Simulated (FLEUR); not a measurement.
## Converging the k-point mesh at a smearing width of 0.05 eV: La (Fm-3m, 1 atom in the cell)

```yaml
crystal:
  lattice:
    - [0.00000, 2.66932, 2.66932]
    - [2.66932, 0.00000, 2.66932]
    - [2.66932, 2.66932, 0.00000]
  atoms:
    - { symbol: La, position: [0.00000, 0.00000, 0.00000] }
```

Level of theory: LDA (Perdew-Zunger), all-electron FLAPW (FLEUR), scalar-relativistic valence in FLEUR.

Base settings: Kmax = 3.8 1/bohr; GmaxXC = 15.2 1/bohr; xcFunctional = pz; jspins = 1; l_soc = F; mode = hist; fermiSmearingEnergy = 0.00367493 Htr; mesh (inpgen div1-3) = 5 5 5; inpgen gamma flag = false; Gmax = 15.2 1/bohr.

In this ladder: fermiSmearingEnergy = 0.00183747 Htr. Moved along: kpt_gamma.

The second cell is the first with its lattice scaled by 0.98.

Only quantities that move along the ladder and can be compared are tabulated.

Core times come from one kind of shared machine, to one figure; runs under 30 s give none.

The starting cell comes from a database of computed structures (which also holds hypothetical and non-ambient phases and stackings), without a prior relaxation at this level. Its lattice was rescaled by up to half a per cent. Values depend on the basis (sphere radii, cutoffs, local orbitals), which need not be converged.

Steps (kpt_div): 4 4 4; 5 5 5; 6 6 6; 7 7 7; 8 8 8; 10 10 10; 12 12 12; 14 14 14; 17 17 17; 21 21 21.

**Question.** What is the coarsest kpt_div that holds the energy of the compressed cell less the first within 2 meV/atom of the last step, with all finer ones?

**Answer.** 12 12 12, at about 0.2 of the last step's time; the step before is off by 3.8 meV/atom.

**Question.** What is the coarsest kpt_div that holds the free energy within 0.5 meV/atom of the last step, with all finer ones?

**Answer.** 17 17 17, at about 0.4 of the last step's time; the step before is off by 1.8 meV/atom.

```tsv
kpt_div	free energy less the last step's (meV/atom)	energy of the compressed cell less the first (meV/atom)	core time / last (rough)
4 4 4	94.55	-40.57	–
5 5 5	69.70	-35.03	–
6 6 6	-10.22	-42.98	–
7 7 7	-18.39	-50.95	–
8 8 8	-3.93	-50.37	–
10 10 10	3.28	-43.09	–
12 12 12	-2.14	-47.98	0.2
14 14 14	1.76	-45.99	0.3
17 17 17	-0.03	-47.33	0.4
21 21 21	0.00	-46.93	1
```

The energy difference between the two cells stays within 1 meV/atom of the last step's from 14 14 14 on, the total only from 17 17 17 on: much of the error is common to both cells and cancels.
